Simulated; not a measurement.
## CsCl-type PdIn: properties by level of theory

```
level (code)         lattice parameter a (Å)  bulk modulus (GPa)
-------------------  -----------------------  ------------------
PBEsol+SOC               (withheld)                 137
r²SCAN                   (withheld)          (withheld)
HSE06                         3.270          (withheld)
```

Problem. Some entries are withheld; supply them.

Solution. 
- PBEsol+SOC, lattice parameter a (Å): 3.246
- r²SCAN, lattice parameter a (Å): 3.267
- r²SCAN, bulk modulus (GPa): 133
- HSE06, bulk modulus (GPa): 129

The program's density-functional and Hartree–Fock values are scalar-relativistic unless marked +SOC, with PAW data made under PBE.

The computed numbers hold no vibrational or temperature effects.
